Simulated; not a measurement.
Functionals compared on NH2 on the 1x1 (0001) surface of hcp Co, ferromagnetic, one in a 2x2 cell, started at the site 'hollow Co-Co-Co over Co at depth 2.0 Å', in the program (plane waves, PAW). The structure was relaxed with PBE; the other rows are single points on it, each with its references at the same level. Cutoff 420 eV.

Model: 19-atom slab, 6.0 Å thick at the start under the adsorbate (thin: gaps and levels are the slab's own), 7x7x1 mesh, Fermi-Dirac 0.1 eV, dipole correction, 8 atoms held, the rest relaxed; held to the start's symmetry, so lower structures may exist; spin-polarised, no spin-orbit, no U, no dispersion correction. At the end it is bonded to 3 Co. In PBE it is, or lies within 0.03 eV of, the lowest of the starts that converged. These notes are the PBE run's. Adsorption energies are against NH3(g) − ½ H2(g). A negative adsorption energy means that the adsorbate is more stable on the surface than in its reference.

| functional | adsorption energy (eV) | work function of the top face (eV) | change of the work function (eV) | magnetic moment of the cell (μB) |
|---|---|---|---|---|
| PBE | 0.05 | 3.20 | -1.78 | 26.87 |
| RPBE | 0.34 | 3.09 | -1.72 | 27.09 |

The program is an electronic-structure code.
